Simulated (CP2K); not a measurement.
## Short convergence ladders for Sr (Fm-3m, 1 atom in the cell)

```
CELL_PARAMETERS angstrom
      4.28631     0.00000     0.00000
      2.14316     3.71205     0.00000
      2.14316     1.23735     3.49976
ATOMIC_POSITIONS crystal
  Sr 0.00000 0.00000 0.00000
```

Base method: PBE, GPW, DZVP-MOLOPT-SR-GTH basis, GTH-PBE potentials (GTH_POTENTIALS) (CP2K 2026.2).

Base settings: CUTOFF = 500 Ry; REL_CUTOFF = 50 Ry; SMEAR/METHOD = FERMI_DIRAC; ELECTRONIC_TEMPERATURE = 1160.45 K; KPOINTS/SCHEME = MONKHORST-PACK 3 3 3; XC_FUNCTIONAL = PBE; Sr/BASIS_SET = DZVP-MOLOPT-SR-GTH-q10; Sr/POTENTIAL = GTH-PBE-q10; METHOD = GPW; EPS_DEFAULT = 1e-11.

**The setting basis**

Level: DFT PBE, GPW, GTH-PBE potentials (from GTH_POTENTIALS for the MOLOPT-SR-GTH sets, from POTENTIAL_UZH for the MOLOPT-PBE-GTH sets).

Moved along: Sr/BASIS_SET, and with it the file of the potential, so steps between the two families needn't be due to the basis alone.

The second cell is the first with its lattice scaled by 0.98.

The mesh stays at the base's, so the ladder's end is converged at best in this setting alone.

The sets are ordered by size and need not be nested.

Only quantities that move along the ladder and can be compared are tabulated; the gap is left out on so coarse a mesh.

```tsv
basis (functions)	energy of the compressed cell less the first (meV/atom)	pressure (GPa)
DZVP-MOLOPT-PBE-GTH-q10 (14)	25.19	0.74
DZVP-MOLOPT-SR-GTH-q10 (14)	22.06	0.58
TZVP-MOLOPT-PBE-GTH-q10 (15)	18.11	0.42
TZVP-MOLOPT-SR-GTH-q10 (18)	17.20	0.37
TZV2P-MOLOPT-PBE-GTH-q10 (23)	17.57	0.41
TZV2P-MOLOPT-SR-GTH-q10 (23)	17.99	0.42
```

Coarsest basis (functions) that holds the energy of the compressed cell less the first within 2 meV/atom of the last step, with all finer ones: TZVP-MOLOPT-PBE-GTH-q10 (15); the step before is off by 4.1 meV/atom.

Coarsest basis (functions) that holds the pressure within 0.1 GPa of the last step, with all finer ones: TZVP-MOLOPT-PBE-GTH-q10 (15); the step before is off by 0.16 GPa.

**The setting rel cutoff**

The second cell is the first with its lattice scaled by 0.98.

The mesh stays at the base's, so the ladder's end is converged at best in this setting alone.

Only quantities that move along the ladder and can be compared are tabulated; the gap is left out on so coarse a mesh.

```csv
REL_CUTOFF,free energy less the last step's (meV/atom),energy of the compressed cell less the first (meV/atom),pressure (GPa)
10 Ry,-369.58,82.16,3.60
20 Ry,-5.20,23.70,0.68
30 Ry,-0.67,22.25,0.59
40 Ry,0.00,22.06,0.58
50 Ry,0.00,22.06,0.58
60 Ry,0.00,22.06,0.58
80 Ry,0.00,22.06,0.58
100 Ry,0.00,22.06,0.58
```

Coarsest REL_CUTOFF that holds the energy of the compressed cell less the first within 0.5 meV/atom of the last step, with all finer ones: 30 Ry; the step before is off by 1.6 meV/atom.

Coarsest REL_CUTOFF that holds the pressure within 1 GPa of the last step, with all finer ones: 20 Ry; the step before is off by 3.0 GPa.

Coarsest REL_CUTOFF that holds the free energy within 2 meV/atom of the last step, with all finer ones: 30 Ry; the step before is off by 5.2 meV/atom.

**The setting eps default**

The mesh stays at the base's, so the ladder's end is converged at best in this setting alone.

Only quantities that move along the ladder and can be compared are tabulated; the gap is left out on so coarse a mesh.

| EPS_DEFAULT | free energy less the last step's (meV/atom) |
|---|---|
| 1e-07 | -3.28 |
| 1e-08 | 0.03 |
| 1e-10 | -0.01 |
| 1e-11 | -0.01 |
| 1e-12 | 0.00 |
| 1e-14 | 0.00 |

Coarsest EPS_DEFAULT that holds the free energy within 1 meV/atom of the last step, with all finer ones: 1e-08; the step before is off by 3.3 meV/atom.

On the base run: the starting cell has typed, rounded lattice constants, without a prior relaxation at this level. Its lattice was rescaled by up to half a per cent. Values carry the incompleteness of an atom-centred basis.
